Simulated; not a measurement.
# (InP)5/(AlAs)1 wurtzite (11-20) superlattice on AlAs (InP and AlAs held in this type, which need not be the stable form)

A (11-20) superlattice of 5 layers of InP and 1 of AlAs (both in the wurtzite type), in-plane lattice that of AlAs; the cell holds In10P10Al2As2 (InP and AlAs held in this type, which need not be the stable form).

The numbers are results of PBE (plane waves to 420 eV, PAW), not measurements. No spin–orbit coupling; PBE gaps are too small against experiment. Its k-point mesh 4×4×2, Fermi–Dirac width 0.01 eV.

| Item | Result |
|---|---|
| period | 12.84 Å |
| in-plane lattice vector | 7.000 Å |
| strain of bulk InP held on this lattice, in plane and along the normal | -3.92 and -3.75 %, then +3.28 % |
| PBE gap of the superlattice over the mesh and listed points off it | 0.86 eV |

```yaml
crystal:
  lattice:
    - [6.99971, 0.00000, 0.00000]
    - [0.00000, 6.64291, 0.00000]
    - [0.00000, 0.00000, 12.83928]
  atoms:
    - { symbol: In, position: [0.99778, 0.00072, 0.99999] }
    - { symbol: P, position: [0.01421, 0.38305, 0.99443] }
    - { symbol: In, position: [0.66889, 0.50072, 0.99999] }
    - { symbol: P, position: [0.65245, 0.88305, 0.99443] }
    - { symbol: In, position: [0.49606, 0.00042, 0.16597] }
    - { symbol: P, position: [0.51436, 0.38155, 0.16892] }
    - { symbol: In, position: [0.17060, 0.50042, 0.16597] }
    - { symbol: P, position: [0.15231, 0.88155, 0.16892] }
    - { symbol: In, position: [0.99520, 0.00166, 0.33687] }
    - { symbol: P, position: [0.01486, 0.38249, 0.33687] }
    - { symbol: In, position: [0.67147, 0.50166, 0.33687] }
    - { symbol: P, position: [0.65181, 0.88249, 0.33687] }
    - { symbol: In, position: [0.49606, 0.00042, 0.50777] }
    - { symbol: P, position: [0.51436, 0.38155, 0.50481] }
    - { symbol: In, position: [0.17060, 0.50042, 0.50777] }
    - { symbol: P, position: [0.15231, 0.88155, 0.50481] }
    - { symbol: In, position: [0.99778, 0.00072, 0.67375] }
    - { symbol: P, position: [0.01421, 0.38305, 0.67930] }
    - { symbol: In, position: [0.66889, 0.50072, 0.67375] }
    - { symbol: P, position: [0.65245, 0.88305, 0.67930] }
    - { symbol: Al, position: [0.50374, 0.98626, 0.83687] }
    - { symbol: As, position: [0.48790, 0.35411, 0.83687] }
    - { symbol: Al, position: [0.16293, 0.48626, 0.83687] }
    - { symbol: As, position: [0.17877, 0.85411, 0.83687] }
```
